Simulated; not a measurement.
A periodic model of amorphous Si16Al2O37 on silicon (001): Atoms 1 to 32 are the crystal's; the lateral cell is the crystal's, and c was relaxed.

```xyz
87
Lattice="7.7358 0.0000 0.0000 0.0000 7.7358 0.0000 0.0000 0.0000 25.1638" Properties=species:S:1:pos:R:3 pbc="T T T"
Si     1.8199     7.0926     0.4712
Si     1.9306     4.6391     0.4084
Si     6.1727     0.7853     0.0754
Si     5.9540     3.9167     0.3269
Si     7.7268     0.1788     1.7093
Si     0.0683     4.0717     1.7441
Si     3.6598     0.1082     1.7243
Si     3.9206     4.0852     1.6035
Si     0.0171     2.0958     3.0529
Si     7.6789     5.9774     3.0854
Si     3.7888     2.1266     2.9951
Si     3.9628     5.9526     3.1029
Si     1.8857     2.1195     4.4287
Si     1.9409     5.9656     4.3706
Si     5.7581     2.0478     4.3692
Si     5.8530     5.9335     4.5242
Si     1.8921     0.1513     5.7354
Si     1.8777     4.0435     5.7701
Si     5.8079     0.1503     5.8415
Si     5.8159     3.9535     5.7915
Si     0.0510     0.3215     7.2352
Si     7.7058     4.1385     7.2234
Si     3.7784     7.5986     7.0712
Si     3.8438     3.7318     7.0435
Si     0.3939     2.2845     8.6502
Si     7.3533     6.1384     8.5812
Si     4.1501     1.7555     8.3651
Si     3.3976     5.5746     8.3795
Si     2.5920     2.4698     9.9178
Si     1.4594     5.6566     9.9560
Si     6.0453     2.1670     9.7427
Si     5.1666     6.2143     9.7126
Si     1.6438     4.5248    15.2887
Si     3.2311     7.7270    11.4166
Si     1.5402     7.5084    22.4424
Si     4.2702     1.9161    17.8705
Si     5.3699     3.2895    20.3496
Si     4.5612     3.7492    10.7985
Si     6.4567     6.2516    23.2426
Si     7.7060     3.0889    20.1228
Si     4.1301     5.7407    21.2986
Si     5.7308     2.3401    12.1566
Si     4.0707     6.6779    18.2125
Si     6.8693     5.8904    14.5811
Si     4.5396     0.2180    14.1110
Si     4.7396     4.4393    16.2444
Si     0.4131     4.2510    12.5684
Si     1.0367     2.1056    17.2313
Al     2.1129     0.1251    16.3941
Al     1.4473     4.6175    22.4545
O      6.6556     7.7208    23.8968
O      5.1146     1.6238    13.4982
O      0.2226     5.9593    22.5925
O      2.6927     1.7902    17.4608
O      4.8463     0.3928    17.9599
O      5.1978     5.2621    11.0775
O      7.2114     2.9270    12.5817
O      4.4248     4.1282    21.3793
O      7.2820     5.5668    13.0321
O      1.1315     3.5721    21.1146
O      0.9670     3.5077    16.3626
O      4.9222     5.5019    17.4614
O      4.3145     2.6247    19.3221
O      0.4858     2.3677    18.7525
O      1.9333     7.6264    24.0499
O      4.6871     0.2199     0.4173
O      6.4926     2.1976    20.9043
O      4.9606     2.8952    16.7616
O      5.9341     7.2139    14.6347
O      0.6629     5.9305    15.3684
O      2.6522     1.5231    11.3278
O      3.4239     0.3360    15.2595
O      1.8198     4.0394    24.0405
O      4.0612     6.3473    19.8088
O      1.0396     4.4479    11.0645
O      1.9583     6.8233    10.9907
O      2.6535     5.9242    22.0283
O      5.3083     6.4811    22.1186
O      3.2432     4.6868    15.5857
O      6.0874     2.3844    24.8477
O      6.0428     5.0318    24.2480
O      2.5594     6.7268    17.6362
O      1.5503     4.0185    13.7319
O      6.5639     4.2525    19.6910
O      5.9539     4.6695    15.1746
O      4.5065     7.6038    10.3776
O      3.7548     7.2207    12.8685
```

Level of theory: PBE, scalar-relativistic without spin-orbit coupling (plane waves to 420 eV, PAW).

The film was packed at random, melted and quenched on the CHGNet potential while the crystal's atoms were held, annealed with the faces free, and all was then relaxed with DFT. O atoms were pushed apart under 1.9 Å during the dynamics, to hinder bonds among them. The hot cell started wider than the set density and was brought back towards it in steps. It is the lowest in DFT energy of 4 quenches. It is a model cell: composition and starting density were chosen by hand. No dispersion term was used.

Neighbours within Si-Si 2.60 Å, Si-Al 2.55 Å, Si-O 2.16 Å, Al-Al 2.66 Å, Al-O 2.24 Å, O-O 1.58 Å count as bonded. Two cations that share two anions don't count as bonded, nor two that share one unless they lie closer than Si-Si 2.38 Å, Si-Al 2.48 Å, Al-Al 2.59 Å.

Question: Which bonds join crystal and film, and how many per nm² of interface (two interfaces a cell)?

Answer: Si-O: 13 (10.9 per nm²), Si-Si: 3 (2.5 per nm²).

Question: Give the coordination and bond lengths of the film's atoms.

Answer: 
| Item | Value |
|---|---|
| Mean coordination of Si by anions | 3.56 (1 with 1, 1 with 2, 2 with 3, 12 with 4); 6 close contacts or bonds to cations besides |
| Mean coordination of Al by anions | 3.50 (1 with 3, 1 with 4); 1 close contacts or bonds to cations besides |
| Mean coordination of O | 2.08 (34 with 2, 3 with 3) |
| Mean Si-O bond | 1.655 Å (spread 0.072 Å) |
| Mean Al-O bond | 1.808 Å (spread 0.111 Å, 7 counted) |
| Mean Si-Si bond | 2.384 Å (spread 0.091 Å) |
| Bond angle at Si | mean 108.1°, spread 12.5° |
| Bond angle at Al | mean 101.9°, spread 20.3° |
| Bond angle at O | mean 133.7°, spread 20.9° |

Question: How many Si atoms have 0, 1, 2, 3 and 4 or more oxygen neighbours?

Answer: 0: 24, 1: 5, 2: 4, 3: 3, 4: 12.
